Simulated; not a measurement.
# Ga on the Zn site (Ga_Zn) (spinel ZnGa2O4 host)

These are PBE, PAW (plane waves to 420 eV) values and carry that method's errors. A 1×1×1 supercell of 56 sites was used; the energies come from a 2×2×2 Γ-centred sampling of its zone. Site at the start: the Zn site. Energies of charged states are corrected for periodic images (point charge plus alignment at distant sites). Dielectric constants: PBE linear response of the host. A cell of this size leaves errors of a few tenths of an eV.  Spin–orbit coupling is left out. Each state is the lowest found from its start.

```json
[
 {"charge": "+1", "moment (μB)": "not spin-polarised", "point group": "Td", "largest move off a lattice site (Å)": "0.09", "image correction with alignment (eV)": "0.17"},
 {"charge": "0*", "moment (μB)": "quenched", "point group": "Td", "largest move off a lattice site (Å)": "0.07", "image correction with alignment (eV)": "–"},
 {"charge": "−1*", "moment (μB)": "not spin-polarised", "point group": "Td", "largest move off a lattice site (Å)": "0.06", "image correction with alignment (eV)": "–"}
]
```

* At this level the carrier isn't localised at the defect: at charge 0 electrons occupy the conduction band; at charge −1 electrons occupy the conduction band. Such a state is shallow or no state of the defect, and this cell gives it no level.

Point groups are those of the whole cell at tolerances of 0.03 and 0.1 Å ("near" where only the looser one holds); none is given for unsettled states.

Starting moments that weren't kept: charge 0 began with 1 μB and ended with 0.0.

Flagged in the runs: a doubtful potential alignment, a host whose relaxation on this sampling wasn't shown to rest.

All states together cost roughly 30 core-minutes.
